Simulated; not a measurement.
Take GaN in the zinc blende structure (space group F-43m, No. 216) as the base.

```
CELL_PARAMETERS angstrom
      0.00000     2.24896     2.24896
      2.24896     0.00000     2.24896
      2.24896     2.24896     0.00000
ATOMIC_POSITIONS crystal
  N  0.75000 0.75000 0.75000
  Ga 0.00000 0.00000 0.00000
```

The other end (x = 1) is InN in the zinc blende structure (space group F-43m, No. 216): 15.62 Å³/atom, gap zero; this end may not be an ambient phase.

All numbers come from an electronic-structure code, r2SCAN, PAW, cutoff 500 eV, scalar-relativistic without spin-orbit coupling.

In replaces a fraction x of Ga; each row is one arrangement (x, atoms in the cell, starting space group or random), fully relaxed.

One change was made to it. Results:

The valence-band top at Γ (three highest levels, from the VBM) becomes 0.00, -0.11, -0.18 eV (base: 0.00, 0.00, 0.00 eV); the mixing energy comes out as +0.04 eV/atom (to 0.01 eV only: unlike meshes or grids); the deviation of the volume from the linear (Vegard-type) interpolation comes out as -1.2 %; the mean first-shell distances is Ga–N 1.968 Å (end compound 1.948 Å), In–N 2.149 Å (end compound 2.165 Å); the band gap shrinks by 1.50 eV to 0.67 eV.

### Question
Which of these changes matches the shifts?
(A) x(In) = 0.75, 8 atoms, P-4m2
(B) x(In) = 0.25, 8 atoms, P-4m2
(C) x(In) = 0.333, 6 atoms, Imm2
(D) x(In) = 0.5, 8 atoms, Cm

### Answer
D, x(In) = 0.5, 8 atoms, Cm. For comparison, the band gap in the other runs: x(In) = 0.333, 6 atoms, Imm2 gives 1.06 eV; x(In) = 0.75, 8 atoms, P-4m2 gives 0.19 eV; x(In) = 0.25, 8 atoms, P-4m2 gives 1.24 eV.

These are small ordered cells, not random alloys; other orderings at the same x differ. Whether these cells are dynamically stable was not tested. All final runs are without spin polarisation. This is not the structure that GaN has at room temperature and ambient pressure. This is not the structure that InN has at room temperature and ambient pressure. The zero or small gap of InN and In3GaN4 can change with the level of theory.
